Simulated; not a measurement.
H on the 1x1 (111) surface of fcc Ir, one in a 2x1 cell, energies for each (13.0 Å²). Energies are against ½ H2(g), without zero-point or thermal terms; each row is named by its start.

Level of theory: PBE (plane waves to 420 eV, PAW).

Slab: 8 Ir atoms, 6.6 Å thick at the start under the adsorbate (thin: gaps and levels are the slab's own); k 6x12x1, smearing 0.1 eV, dipole-corrected; 4 atoms held, the rest relaxed; each run with such symmetry as its start has, so that a row may be a saddle point and not a minimum; no spin, no spin-orbit, no U, no dispersion correction.

A negative adsorption energy means that the adsorbate is more stable on the surface than in its reference. Heights count from the host atoms within 0.3 Å of the top one.

```
starting site                           E_ads (eV)  height (Å)  nearest host atom (Å)  bonded to  Δ work function (eV)  lateral drift (Å)
--------------------------------------  ----------  ----------  ---------------------  ---------  --------------------  -----------------
top Ir                                       -0.39        1.63                Ir 1.60         Ir                 -0.09                0.0
hollow Ir-Ir-Ir over Ir at depth 2.2 Å       -0.33        1.01                Ir 1.86       3 Ir                 -0.27                0.0
hollow Ir-Ir-Ir over Ir at depth 4.4 Å       -0.35        1.02                Ir 1.87       3 Ir                 -0.31                0.0
bridge Ir-Ir (span 2.7 Å)                    -0.34        1.22                Ir 1.80       2 Ir                 -0.30                0.0
```
